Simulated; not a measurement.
## Response to strain in BaAg2GeS4

Take BaAg2GeS4 (space group I-42m, No. 121) as the base.

```xyz
8
Lattice="-3.3632 3.3632 4.0252 3.3632 -3.3632 4.0252 3.3632 3.3632 -4.0252" Properties=species:S:1:pos:R:3 pbc="T T T"
Ge     0.0000     0.0000     4.0252
Ag     0.0000     3.3632     2.0126
Ag     3.3632     0.0000     2.0126
S      1.2898     1.2898     2.7532
S      1.2898    -1.2898     5.2972
S      2.0734     2.0734    -1.2720
S     -1.2898     1.2898     5.2972
Ba     0.0000     0.0000     0.0000
```

Strains are applied to the cell and any free atomic positions relax.

Computed with PBEsol, no spin-orbit coupling.

```tsv
variant	smallest direct gap	largest internal atomic displacement	width of the top valence band
base	0.94 eV	–	1.42 eV
isotropic strain −3.00 %	0.76 eV	0.037 Å	1.54 eV
isotropic strain −2.25 %	0.81 eV	0.028 Å	1.48 eV
isotropic strain −1.50 %	0.85 eV	0.019 Å	1.46 eV
isotropic strain −0.75 %	0.90 eV	–	1.44 eV
```

Stability against distortions was not tested.
